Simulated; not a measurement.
Seebeck coefficient (μV/K, mean over directions) of n-type AgCl (Fm-3m) against carrier density, the program with PBEsol, rigid bands. Computed gap 0.73 eV; densities at which minority carriers matter at this gap, or further valleys turn the trend, are left out. Conductivity mass 0.26 mₑ (harmonic mean over directions), N_c = 3.5e18 cm⁻³ at 300 K.

```tsv
electron density	300 K	500 K
1e18 cm⁻³	___	-385
3e18 cm⁻³	-229	-292
1e19 cm⁻³	-140	-196
3e19 cm⁻³	-78	-120
1e20 cm⁻³	___	-61
3e20 cm⁻³	-19	-31
1e21 cm⁻³	___	-15
```

**Question.** Complete the blanks.

**Answer.** 
- 1e18 cm⁻³, 300 K: -319
- 1e20 cm⁻³, 300 K: -37
- 1e21 cm⁻³, 300 K: -9

Rigid bands with a gap fixed in temperature, one relaxation time for all states, no polarons or phonon drag, and whether or not such doping can be reached. Spin-orbit coupling is left out.
